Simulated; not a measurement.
Start from PbS in the rock salt structure (space group Fm-3m, No. 225; a = 5.9027 Å). Axes: x, y, z lie along the cube axes.

The values are results of PBEsol, no spin-orbit coupling, not measurements.

Base values:

| Quantity | Value |
|---|---|
| Valley order | L along ⟨111⟩ 0.19 eV; a point along ⟨110⟩, about 0.7 Å⁻¹ from Γ 1.14 eV |

The change: biaxial strain −1.00 %, plane normal [001], relaxed out of plane (Cartesian); in-plane vectors clamped, the third vector and the atoms free.

What does the calculation give for the valley order after the change?

The valley order (the lowest conduction-band minima on the path, energy above the VBM, named in the base's zone) goes from L along ⟨111⟩ 0.19 eV; a point along ⟨110⟩, about 0.7 Å⁻¹ from Γ 1.14 eV to L along [1-1-1] 0.12 eV; a point along [1-10], about 0.7 Å⁻¹ from Γ 1.08 eV.

With Pb present, leaving out spin-orbit coupling can change the band edges. The levels and masses belong to the bands next to the band gap. Stability against distortions was not tested.
